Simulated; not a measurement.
**Point defect Be interstitial in zinc-blende GaP**

All values below come from PBE, PAW (plane waves to 420 eV). The supercell holds 64 host sites (2×2×2 repeats of the unit cell), with a 2×2×2 shifted k-point sampling for the final energies. Site after relaxation, in all three charge states: void with 4 P nearest. Charged cells carry a point-charge image correction with potential alignment at far atoms. Dielectric constants: PBE linear response of the host. Host gap at this level: 1.57 eV. A cell of this size leaves errors of a few tenths of an eV. PBE underestimates the host's gap, which shifts levels and can delocalise carriers. Spin–orbit coupling is left out. Each state is the lowest found from its start.

Formation energies E_f are given with the Fermi level at the valence-band maximum. Chemical conditions: P-rich (Δμ(Be) = -1.05 eV, bounded by BeP2 (C2/c); only phases computed here count, gases as isolated molecules at 0 K). Reference phases: Be: hcp Be.

The name describes the start; the neighbours show where the atoms ended.

Charges from +2 to 0 were run; one beyond them could lie lower near a band edge.

| charge | moment (μB) | largest move off a lattice site (Å) | neighbours of the last Be atom of the defect at the end (Å) | image correction with alignment (eV) | E_f, P-rich (eV) |
|---|---|---|---|---|---|
| +2 | not spin-polarised | 0.09 | P 2.31, P 2.33, P 2.33, P 2.33 | 0.62 | 1.99 |
| +1† | 1.0 | 0.09 | P 2.31, P 2.31, P 2.32, P 2.32 | 0.20 | – |
| 0† | not spin-polarised | 0.09 | P 2.29, P 2.29, P 2.30, P 2.30 | 0.00 | – |

† Not settled in this cell, so no formation energy or level is given: charge +1: carriers not clearly localised; charge 0: carriers not clearly localised.

Flagged in the runs: a strain field that reaches the edge of the cell.
